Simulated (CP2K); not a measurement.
Band structure of a sheet of CdI₂ (3 atoms in the cell).

```xyz
3
Lattice="4.2400 0.0000 0.0000 -2.1200 3.6719 0.0000 0.0000 0.0000 17.4474" Properties=species:S:1:pos:R:3 pbc="T T T"
Cd     0.1094     0.0613     8.8026
I     -0.0944     2.3864    10.3722
I      2.1051     1.2242     6.9963
```

Computed with PBE, GPW, DZVP-MOLOPT-SR-GTH basis, GTH-PBE potentials (GTH_POTENTIALS) in CP2K.

Settings: CUTOFF = 500 Ry; REL_CUTOFF = 40 Ry; SMEAR/METHOD = FERMI_DIRAC; ELECTRONIC_TEMPERATURE = 1160.45 K; KPOINTS/SCHEME = MONKHORST-PACK 6 6 1; GAMMA_CENTERED = T; XC_FUNCTIONAL = PBE; Cd/BASIS_SET = DZVP-MOLOPT-SR-GTH-q12; Cd/POTENTIAL = GTH-PBE-q12; I/BASIS_SET = DZVP-MOLOPT-SR-GTH-q7; I/POTENTIAL = GTH-PBE-q7; METHOD = GPW; EPS_DEFAULT = 1e-10; EXTRAPOLATION = USE_GUESS.

The starting cell was generated: these elements placed on a structure prototype, without a prior relaxation; it need not be a known phase or ordering of this composition. Its atoms were displaced at random. Spin-orbit coupling is off. Values carry the incompleteness of an atom-centred basis.

**Question.** Predict the gap along the standard path and the places of the band edges.

**Answer.** The gap along the path is 2.38 eV, from Γ to M; the smallest direct gap on it is 2.72 eV.

Levels in eV from the top of the valence band on the SCF mesh, bands 10 to 14:
| point | 10 | 11 | 12 | 13 | 14 |
|---|---|---|---|---|---|
| Γ | -0.88 | -0.62 | -0.13 | 0.00 | 2.87 |
| M | -1.78 | -1.67 | -0.70 | -0.34 | 2.38 |
| K | -2.51 | -2.20 | -0.88 | -0.68 | 3.17 |

Higher empty bands are left out: an atom-centred basis made for the valence describes them poorly.
